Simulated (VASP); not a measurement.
**Mg2Si: stress against strain**

Mg2Si (antifluorite, Fm-3m, 20.348 Å³/atom and stress up to 0.01 GPa in the relaxed cell, cube axes along x, y and z) under an equal strain ε along x and y, with z held. LDA in VASP (plane waves, PAW), 480 eV, 8×8×8 Γ-centred mesh, Gaussian smearing 0.05 eV; ions are relaxed, or left where forces stay under 0.02 eV/Å, within the symmetry of each cell. Stress is positive for a compressed cell.

Here s stands for strain and y for stress xx.

| strain (%) | stress xx (GPa) |
|---|---|
| -3.00 | ? |
| -1.50 | 2.43 |
| -1.00 | 1.58 |
| -0.50 | 0.77 |
| 0.00 | -0.01 |
| 0.50 | -0.76 |
| 1.00 | -1.47 |
| 1.50 | -2.16 |

Fit y of the 7 rows that show it with a straight line. Means: s 0, y 0.054. About the means, the sum of products is -10.700 and the sum of squares of s is 7.0000; the slope is their ratio. Least squares gives y = 0.054 - 1.5286·s. Residuals (row less fit): 0.083, -0.003, -0.048, -0.064, -0.050, 0.005, 0.079; standard error 0.066 (degrees of freedom: 5). The slope gives the elastic constants C11 + C12 = 153 ± 3 GPa (± standard error of the fit, which holds the terms cut off).

Problem. What does the fit predict for y at s = -3.00, and how far is the calculated value from it?

Solution. y = 0.054 - 1.5286 × (-3.0) = 4.640 GPa. The calculation gives 5.19 GPa, 0.550 GPa above the prediction (7.5 % of the range of y in the table). The row lies outside the fitted rows, so this is an extrapolation. From the scatter of the fitted rows alone, a prediction at this place has a standard error of 0.104 GPa, so the miss is 5.3 times that.

A polynomial of degree 2 through the 12 other runs of the series gives 5.17 there, so most of the miss is curvature that the fit leaves out. This level leaves no gap over 0.05 eV at strain -3.00, -1.50, -1.00 %. Rows are the converged runs of the series near zero and its far end, less any whose ions stayed unrelaxed beside relaxed ones; series whose fitted rows scatter by over a few per cent of the range, as at a crossing or softening among them, aren't shown in this form. Most that stay on the fit to the last digits aren't either.
